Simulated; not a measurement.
We look at the strain energy of Ti2O3, cell A over cell B. The value is E(A) − E(B), in meV per atom.

A: Ti2O3 (corundum, R-3c), 30 atoms in the cell, strained: lattice held at the given values; metallic (partly filled levels) with PBE; spin state with PBE: run without spin, k-point mesh 7×7×2 on the run's own vectors.
```xyz
30
Lattice="5.1701 0.0000 0.0000 -2.5850 4.4774 0.0000 0.0000 0.0000 13.4421" Properties=species:S:1:pos:R:3 pbc="T T T"
Ti     2.5850     1.4925     2.4178
Ti     2.5850     1.4925     6.5437
Ti     0.0000     2.9849     4.3033
Ti     0.0000     0.0000     4.6581
O      1.6179     2.9849     5.6009
O      3.5521     0.0000     3.3605
O     -0.8090     4.3861     5.6009
O     -1.7761     3.0762     3.3605
O     -0.8090     1.5838     5.6009
O      0.8090     1.4012     3.3605
Ti     0.0000     2.9849     6.8985
Ti     0.0000     2.9849    11.0244
Ti     0.0000     0.0000     8.7840
Ti     2.5850     1.4925     9.1388
O      1.6179     0.0000    10.0816
O      0.9671     1.4925     7.8412
O      4.3611     1.4012    10.0816
O      3.3940     0.0913     7.8412
O      1.7761     3.0762    10.0816
O      3.3940     2.8936     7.8412
Ti     0.0000     0.0000    11.3792
Ti     0.0000     0.0000     2.0630
Ti     2.5850     1.4925    13.2647
Ti     0.0000     2.9849     0.1774
O      4.2029     1.4925     1.1202
O     -1.6179     2.9849    12.3220
O      1.7761     2.8936     1.1202
O      0.8090     1.5838    12.3220
O      1.7761     0.0913     1.1202
O      0.8090     4.3861    12.3220
```

B: Ti2O3 (corundum, R-3c), 30 atoms in the cell, strained: lattice held at the given values; metallic (partly filled levels) with PBE; spin state with PBE: run without spin, k-point mesh 7×7×2 on the run's own vectors.
```xyz
30
Lattice="5.1438 0.0000 0.0000 -2.5719 4.4547 0.0000 0.0000 0.0000 13.5796" Properties=species:S:1:pos:R:3 pbc="T T T"
Ti     2.5719     1.4849     2.4375
Ti     2.5719     1.4849     6.6156
Ti     0.0000     2.9698     4.3523
Ti     0.0000     0.0000     4.7008
O      1.6097     2.9698     5.6582
O      3.5342     0.0000     3.3949
O     -0.8048     4.3638     5.6582
O     -1.7671     3.0607     3.3949
O     -0.8048     1.5758     5.6582
O      0.8048     1.3940     3.3949
Ti     0.0000     2.9698     6.9641
Ti     0.0000     2.9698    11.1421
Ti     0.0000     0.0000     8.8789
Ti     2.5719     1.4849     9.2273
O      1.6097     0.0000    10.1847
O      0.9622     1.4849     7.9215
O     -0.8048     1.3940    10.1847
O      3.3767     0.0909     7.9215
O      1.7671     3.0607    10.1847
O      3.3767     2.8789     7.9215
Ti     0.0000     0.0000    11.4906
Ti     0.0000     0.0000     2.0890
Ti     2.5719     1.4849    13.4054
Ti     0.0000     2.9698     0.1742
O      4.1816     1.4849     1.1316
O     -1.6097     2.9698    12.4480
O      1.7671     2.8789     1.1316
O      0.8048     1.5758    12.4480
O      1.7671     0.0909     1.1316
O      0.8048     4.3638    12.4480
```

Plane-wave PAW calculations with the program, its PAW set soft_1, cutoff 420 eV, 500 eV for r2SCAN. The structures are at rest with PBE, within the held lattices; other levels are single points on them. HSE06 runs on coarser k-point meshes, mended by the PBE difference between the two meshes. Neutral cells; Fermi-Dirac smearing of at most 0.05 eV in the solids, energies taken to zero width. The lattices are those relaxed with PBE or held as stated, so at other levels the solids can be strained, which adds to the spread. Larger cells are relaxed from a start prepared with the learned potential CHGNet till forces fall under 0.03 eV/Å, which some starts already meet. A dispersion term (D3(BJ), or D4 for r2SCAN) was computed beside these levels and is taken off wherever the name lacks it. Space groups of crystals are read within 0.01 Å. Nuclei at rest; no vibrational terms. The structures are the rest points that the relaxations reached, not proven lowest. The state moves with the level: A is free of partly filled levels with HSE06 but metallic or partly filled with PBE; B is free of partly filled levels with HSE06 but metallic or partly filled with PBE.

Question: What value does r2SCAN give?

Answer: 3 meV/atom for A less B, too close to call.

Question: What do the other levels give, and how wide is the spread?

Answer: 
```csv
Method,value (meV/atom),less r2SCAN
PBE,4,1
HSE06,-2,-5
```

The levels shown span 6 meV/atom, from HSE06 (-2) to PBE (4).
